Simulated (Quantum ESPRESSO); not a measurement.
Quantum ESPRESSO is run on SiO₂ (P4_12_12, 12 atoms in the cell), and the run fails. The aim is a self-consistent single point with DFT, PBEsol, plane waves, GBRV 1.5 ultrasoft (PBESOL) pseudopotentials.

The input file:

```fortran
&control
 calculation = 'scf',
 prefix = 'pwscf',
 outdir = './out',
 pseudo_dir = './',
 tprnfor = .true.,
 tstress = .true.,
/
&system
 ibrav = 6,
 celldm(1) = 9.26963387,
 celldm(3) = 1.3888274245,
 nat = 12,
 ntyp = 2,
 ecutwfc = 40,
 ecutrho = 200,
 occupations = 'smearing',
 smearing = 'gauss',
 degauss = 0.000734986,
/
&electrons
 conv_thr = 1e-10,
/
ATOMIC_SPECIES
Si    28.0850  si_pbesol_v1.uspp.F.UPF
O     15.9990  O.pbe.UPF
ATOMIC_POSITIONS angstrom
Si    3.42712223    3.42712223    3.40629300
Si    3.93079627    0.97448273    5.10943950
Si    1.47815677    1.47815677    0.00000000
Si    0.97448273    3.93079627    1.70314650
O     4.38321016    3.73483038    2.18077690
O     3.62308812    1.93057066    3.88392340
O     0.52206884    1.17044862    5.58706990
O     1.28219088    2.97470834    0.47763040
O     1.93057066    3.62308812    2.92866260
O     1.17044862    0.52206884    1.22551610
O     2.97470834    1.28219088    6.33495560
O     3.73483038    4.38321016    4.63180910
K_POINTS automatic
5 5 4  0 0 0
```

Log, with long lists cut:

```
 %%%%%%%%%%%%%%%%%%%%%%%%%%%%%%%%%%%%%%%%%%%%%%%%%%%%%%%%%%%%%%%%%%%%%%%%%%%%%%
     Error in routine readpp (1):
     file ./O.pbe.UPF not found
 %%%%%%%%%%%%%%%%%%%%%%%%%%%%%%%%%%%%%%%%%%%%%%%%%%%%%%%%%%%%%%%%%%%%%%%%%%%%%%

     stopping ...
```

From the messages shown, name the fault and mend the input.

The fault is a potential or basis that cannot be found. The input names a file or set that is not where the program looks, or that does not exist under that name. To fix it, name an oxygen potential made for PBEsol that is in the folder. Supplying the missing file would not do, since by its name it is a PBE potential and the aim is PBEsol. The program stopped before any SCF iteration.

The sound input it was made from differs as follows (other fixes are possible):
```diff
-O     15.9990  O.pbe.UPF
+O     15.9990  o_pbesol_v1.2.uspp.F.UPF
```

With that input, the run converged in 12 iterations: free energy E − TS -4045.9397 eV; top of the valence band (on the code's own zero) 1.69 eV; gap on the k-point mesh 5.95 eV; pressure 13.16 GPa; largest force (vector length) 0.825 eV/Å (DFT, PBEsol, plane waves, GBRV 1.5 ultrasoft (PBESOL) pseudopotentials).

On the sound input: the starting cell comes from a database of computed structures (which also holds hypothetical and non-ambient phases and stackings), without a prior relaxation at this level. Its lattice was rescaled by a random factor within 2.5 % of one. With a pressure of about 13 GPa the cell is away from its equilibrium volume at this level.
